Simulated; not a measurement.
For MoSi2 (hexagonal form, CrSi2 type, P6₂22, No. 180, 9 atoms in the cell), PBE (PAW) gives:

```
Item                         Result
-------------------  --------------
lattice parameter a         4.613 Å
c axis length               6.609 Å
formation enthalpy   -0.467 eV/atom
```

Question: What does PBE-D3(BJ) (plane waves, PAW) give for the same quantities?

Answer: 
- lattice constant a: 4.558 Å (falls by 1.2 %)
- lattice parameter c: 6.545 Å (decreases by 1.0 %)
- formation enthalpy: -0.602 eV/atom (moves by -0.135 eV/atom)

Changes are worked out from the printed values.

Unless a cell is named, each level is at its own relaxed cell (PBE 13.53, PBE-D3(BJ) 13.09 Å³/atom).

Caveats: the relaxation could not lower the start's symmetry, so the cell can be a saddle point above a distorted one (PBE-D3(BJ)). The program's density-functional and Hartree–Fock values are scalar-relativistic unless marked +SOC, with PAW data made under PBE.

This hexagonal CrSi2-type (C40) cell is a known form of MoSi2, but not the stable tetragonal one (C11b).
